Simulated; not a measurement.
Start from InAs in the zinc blende structure (space group F-43m, No. 216; a = 6.026 Å). Axes: x, y, z lie along the cube axes.

Structures relaxed with plane-wave PAW DFT at the LDA level (unnamed code 420 eV), spin-orbit coupling left out.

Base:

Simulated powder pattern, Cu Kα1, λ = 1.54056 Å (kinematic, ideal powder, no thermal factors, no anomalous dispersion; the 14 strongest lines at most, above 2 %, up to 2θ = 90°):

```csv
2θ (°),I/Imax (%),hkl
25.58,100,(111)
29.62,4.1,(200)
42.39,74,(220)
50.17,46,(311)
61.50,12,(400)
67.72,18,(331)
77.54,24,(422)
83.24,14,(511)
```

One thing is altered: compressive biaxial strain of 1.67 % in the plane normal to [1 -1 1], as in epitaxy on a mismatched substrate; the out-of-plane cell vector and the atoms relax.

Problem. Predict the new powder pattern.

Solution. 
Simulated powder pattern, Cu Kα1, λ = 1.54056 Å (kinematic, ideal powder, no thermal factors, no anomalous dispersion; the 14 strongest lines at most, above 2 %, up to 2θ = 90°):

| 2θ (°) | I/Imax (%) | hkl |
|---|---|---|
| 25.30 | 33 | (1 -1 1) |
| 25.95 | 100 | (111) |
| 42.33 | 50 | (202) |
| 43.15 | 47 | (220) |
| 49.96 | 17 | (3 -1 1) |
| 50.68 | 29 | (311) |
| 51.04 | 15 | (131) |
| 62.04 | 16 | (400) |
| 68.10 | 6.7 | (313) |
| 69.00 | 12 | (331) |
| 76.84 | 8.3 | (4 -2 2) |
| 78.55 | 16 | (422) |
| 79.11 | 7.7 | (242) |
| 84.11 | 7.5 | (511) |

The indices refer to the base's conventional cell; one index is shown for lines that coincide. The space group is now R3m (No. 160).

Whether these cells are dynamically stable was not tested. The final runs are not spin-polarised.
